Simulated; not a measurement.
# F on the 1x1 (111) surface of fluorite (cut with top plane F), one in a 2x2 cell, started at the site 'over F at depth 1.6 Å'

The numbers are results of HSE06, at the PBE geometry and the start's symmetry (plane waves to 420 eV, PAW), not measurements.

Set-up: 37 atoms, 8.0 Å thick at the start under the adsorbate (thin: gaps and levels are the slab's own); mesh 3x3x1; 0.01 eV smearing; dipole correction on; single point; on the structure that PBE left under its start's symmetry; spin-polarised, ending with about 1.0 μB a cell; orders that need a larger cell were not tried, no spin-orbit, no U, no dispersion correction. The program's check for a lower electronic state was not made.

The adsorption energy against ½ F2(g) at the same level is 0.91 eV, the gap of the slab on its k-mesh is 1.81 eV and the highest filled level below the top vacuum level comes out as 9.34 eV. The change of the step from the bottom to the top vacuum level, against the clean slab is -0.22 eV, the height of the binding atom over the mean of the host atoms within 0.3 Å of the top one comes out as 1.048 Å and the magnetic moment of the cell comes out as 1.00 μB. The nearest host atoms of the binding atom is F at 2.55 Å, F at 2.55 Å, F at 2.55 Å.

A negative adsorption energy means that the adsorbate is more stable on the surface than in its reference.
